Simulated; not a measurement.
# InAs, alloy series

The parent structure is InAs in the zinc blende structure (space group F-43m, No. 216).

```
InAs
1.0
    0.00000     3.09316     3.09316
    3.09316     0.00000     3.09316
    3.09316     3.09316     0.00000
As In
1 1
Direct
  0.75000   0.75000   0.75000
  0.00000   0.00000   0.00000
```

The other end (x = 1) is InSb in the zinc blende structure (space group F-43m, No. 216): 36.52 Å³/atom, gap zero.

Sb replaces a fraction x of As; each row is one arrangement (x, atoms in the cell, starting space group or random), fully relaxed.

Level of theory: PBE, PAW, cutoff 420 eV, no spin-orbit coupling.

Notes on the quantities. mixing energy: to 0.01 eV only: unlike meshes or grids.

```json
[
 {"variant": "base", "mixing energy": "–", "density": "5.32 g/cm³", "shortest interatomic distance": "2.679 Å"},
 {"variant": "x(Sb) = 0.25, 8 atoms, Pmm2", "mixing energy": "+0.01 eV/atom", "density": "5.36 g/cm³", "shortest interatomic distance": "2.672 Å"},
 {"variant": "x(Sb) = 0.25, 8 atoms, I-42m", "mixing energy": "+0.01 eV/atom", "density": "5.35 g/cm³", "shortest interatomic distance": "2.680 Å"},
 {"variant": "x(Sb) = 0.25, 8 atoms, R3m", "mixing energy": "+0.02 eV/atom", "density": "5.35 g/cm³", "shortest interatomic distance": "2.670 Å"},
 {"variant": "x(Sb) = 0.333, 6 atoms, Imm2", "mixing energy": "+0.01 eV/atom", "density": "5.37 g/cm³", "shortest interatomic distance": "___"},
 {"variant": "x(Sb) = 0.333, 6 atoms, P3m1", "mixing energy": "+0.02 eV/atom", "density": "5.35 g/cm³", "shortest interatomic distance": "2.672 Å"},
 {"variant": "x(Sb) = 0.5, 8 atoms, Pmn2_1", "mixing energy": "+0.01 eV/atom", "density": "5.38 g/cm³", "shortest interatomic distance": "2.681 Å"},
 {"variant": "x(Sb) = 0.5, 8 atoms, P-4m2", "mixing energy": "+0.02 eV/atom", "density": "5.37 g/cm³", "shortest interatomic distance": "2.713 Å"},
 {"variant": "x(Sb) = 0.667, 6 atoms, Imm2", "mixing energy": "+0.01 eV/atom", "density": "5.38 g/cm³", "shortest interatomic distance": "2.685 Å"},
 {"variant": "x(Sb) = 0.75, 8 atoms, Amm2", "mixing energy": "+0.02 eV/atom", "density": "5.37 g/cm³", "shortest interatomic distance": "2.722 Å"}
]
```

### Question
Fill in the withheld entries from the trend.

### Answer

- x(Sb) = 0.333, 6 atoms, Imm2, shortest interatomic distance: 2.683 Å

These are small ordered cells, not random alloys; other orderings at the same x differ. With Sb present, leaving out spin-orbit coupling can change the band edges. Stability against distortions was not tested. All final runs are without spin polarisation. Gaps under 0.05 eV, about the width of the smearing, are given as zero. A zero or small gap of In4SbAs3, InAs, InSb and In3SbAs2 can be the functional's error rather than a property of the material.
